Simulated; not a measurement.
Charge-transition levels above the valence-band maximum in zinc-blende BN (eV), with each charge state at its own PBE-relaxed geometry, evaluated with PBE and r2SCAN. Host gaps: PBE 4.46 eV, r2SCAN 4.99 eV. Cell and caveats: 64-site cell; 2×2×2 shifted k-points; charged states image-corrected; no Hubbard U; corrections pass 1 eV, so highly charged states may be off by several tenths; flagged in the runs: for some of the defects a doubtful potential alignment, a strain field that reaches the edge of the cell, host ions not shown at rest. "H on the N site" and "N vacancy + 1 H" are the same set of atoms from two starts; their (0/−1) levels coincide, so those two rows are in effect one point counted twice.

| defect | x: PBE (eV) | y: r2SCAN (eV) |
|---|---|---|
| As on the N site (+1/0) | 0.30 | 0.35 |
| Mg on the B site + N vacancy (+1/0) | 0.41 | 0.69 |
| Mn on the B site (+1/0) | 1.52 | 1.63 |
| H on the N site (+2/+1) | 2.28 | 2.55 |
| N interstitial started as a split pair with N (0/−1) | 2.62 | 2.78 |
| Mg interstitial (+2/+1) | 3.04 | 3.30 |
| N vacancy + 1 H (0/−1) | 4.26 | 4.42 |
| H on the N site (0/−1) | 4.26 | 4.42 |
| Mg interstitial (+1/0) | 3.41 | ? |

Q: Fit a straight line to the 8 complete rows and predict the last.

A: Means: x = 2.336, y = 2.518; Sxx = 16.504, Sxy = 16.601. Slope 16.601 / 16.504 = 1.01, intercept 2.518 − 1.01 × 2.336 = 0.16 eV; the rows scatter by 0.09 eV about the line, and R² = 1.00. Prediction: 0.16 + 1.01 × 3.41 = 3.60 eV. The calculation gave 3.81 eV, 0.21 eV above the line, outside twice its scatter.
